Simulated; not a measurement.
Start from KNbO3 (space group P4mm, No. 99; a = 3.969 Å, c = 4.067 Å).

It is then changed as follows: every lattice vector is stretched by 0.93 %, atoms relaxed at fixed cell.

Levels (PAW): PBEsol (420 eV, without spin-orbit coupling); r2SCAN (500 eV, no SOC).

The geometry is relaxed with PBEsol.

| Item | Value |
|---|---|
| PBEsol lowest conduction level above the VBM at special points | Γ 1.52 eV; Z 1.62 eV; X 2.33 eV; R 4.11 eV |
| PBEsol width of the top valence band | 1.37 eV |
| PBEsol smallest direct gap | 2.38 eV |

**Question.** How does going to r2SCAN change the lowest conduction level above the VBM at special points, width of the top valence band and smallest direct gap?

**Answer.** The lowest conduction level above the VBM at special points goes from Γ 1.52 eV; Z 1.62 eV; X 2.33 eV; R 4.11 eV to Γ 1.95 eV; Z 2.05 eV; X 2.72 eV; R 4.48 eV; the width of the top valence band rises by 0.02 eV (1.37 eV → 1.39 eV); the smallest direct gap increases by 0.45 eV (2.38 eV → 2.83 eV).

Single points use the geometry relaxed with PBEsol. The cells carry an imposed strain or load. Whether these cells are dynamically stable was not tested. This is not the structure that KNbO3 has at room temperature and ambient pressure.
